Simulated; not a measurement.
The parent structure is MgSe in the rock salt structure (space group Fm-3m, No. 225; a = 5.4722 Å).

One thing is altered: every Mg is replaced by Ca; the structure is relaxed again.

Levels (PAW): r2SCAN (500 eV, no spin-orbit coupling); HSE06+SOC (420 eV, noncollinear with spin-orbit coupling).

The geometry is relaxed with r2SCAN.

* **r2SCAN band gap**: 2.52 eV
* **r2SCAN valence-band top at Γ**: 0.00, 0.00, 0.00 eV

Q: What does HSE06+SOC give at this geometry for the band gap and valence-band top at Γ?

A: The band gap rises by 0.336 eV (2.52 eV → 2.85 eV); the valence-band top at Γ (three highest Kramers pairs, from the VBM) becomes 0.00, 0.00, -0.44 eV (r2SCAN: 0.00, 0.00, 0.00 eV). The threefold valence maximum splits by Δso ≈ 0.44 eV.

Single points use the geometry relaxed with r2SCAN. HSE06 gaps are upper bounds (no full band path). The spin-orbit shifts are approximate. Whether these cells are dynamically stable was not tested.
